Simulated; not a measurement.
## MgS (model structure, within 0.1 Å of P4/mmm, No. 123, 4 atoms in the cell): properties by level of theory

```json
[
 {"level (code)": "PBE", "volume per atom (Å³/atom)": "38.62", "enthalpy of formation (eV/atom)": "___"},
 {"level (code)": "PBEsol", "volume per atom (Å³/atom)": "38.12", "enthalpy of formation (eV/atom)": "-1.040"},
 {"level (code)": "PBE-D3(BJ)", "volume per atom (Å³/atom)": "25.70", "enthalpy of formation (eV/atom)": "___"}
]
```

The cell is a stack of flat square MgS sheets, 6.29 Å apart under PBE and PBEsol and 4.26 Å apart under PBE-D3(BJ). Without a dispersion term the sheets hardly attract each other, so the PBE and PBEsol spacings, and with them the volumes, are poorly fixed and can depend on the starting cell.

Problem. Complete the blanks.

Solution. 
- PBE, enthalpy of formation (eV/atom): -1.072
- PBE-D3(BJ), enthalpy of formation (eV/atom): -1.024

The program's density-functional and Hartree–Fock values are scalar-relativistic unless marked +SOC, with PAW data made under PBE.

The computed numbers hold no vibrational or temperature effects.

A model structure was made by putting elements into a prototype or built by hand; it is no filed structure, need not be a known phase, and can be a saddle point held by its symmetry.
